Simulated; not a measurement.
## KNbO3: pressure series

Base system: KNbO₃ (space group P4mm, No. 99).

```cif
data_KNbO3
_chemical_formula_sum 'Nb1 K1 O3'
_space_group_name_H-M_alt 'P4mm'
_space_group_IT_number 99
_space_group_name_Hall 'P 4 -2'
_cell_length_a 3.97534
_cell_length_b 3.97534
_cell_length_c 4.10753
_cell_angle_alpha 90.000
_cell_angle_beta 90.000
_cell_angle_gamma 90.000
loop_
_atom_site_label
_atom_site_type_symbol
_atom_site_symmetry_multiplicity
_atom_site_Wyckoff_symbol
_atom_site_fract_x
_atom_site_fract_y
_atom_site_fract_z
_atom_site_occupancy
Nb1 Nb 1 b 0.50000 0.50000 0.45237 1
K1 K 1 a 0.00000 0.00000 0.93526 1
O1 O 1 b 0.50000 0.50000 0.90159 1
O2 O 2 c 0.00000 0.50000 0.40839 1
```

Cell and atoms are relaxed at each pressure.

Calculations: r2SCAN, spin-orbit coupling left out.

```json
[
 {"pressure (GPa)": "-2", "band gap (eV)": "1.99"},
 {"pressure (GPa)": "-1", "band gap (eV)": "2.00"},
 {"pressure (GPa)": "0", "band gap (eV)": "2.00"},
 {"pressure (GPa)": "1.8", "band gap (eV)": "2.01"},
 {"pressure (GPa)": "4.2", "band gap (eV)": "2.03"},
 {"pressure (GPa)": "9", "band gap (eV)": "?"},
 {"pressure (GPa)": "18", "band gap (eV)": "2.14"}
]
```

Task: Fit E_g = E₀ + αP + βP² to the rows shown and predict the withheld row.

Result: Least squares on the printed values gives E₀ = 2.00 eV, α = 5.76 meV/GPa, β = 0.11 meV/GPa² (largest residual 0.00 eV); this predicts 2.06 eV, and the run gives 2.07 eV, in agreement.

Load acts through the strain it causes; cell and atoms are relaxed under it. Stability against distortions was not tested. Competing high-pressure phases were not computed. This is not the structure that KNbO3 has at room temperature and ambient pressure.
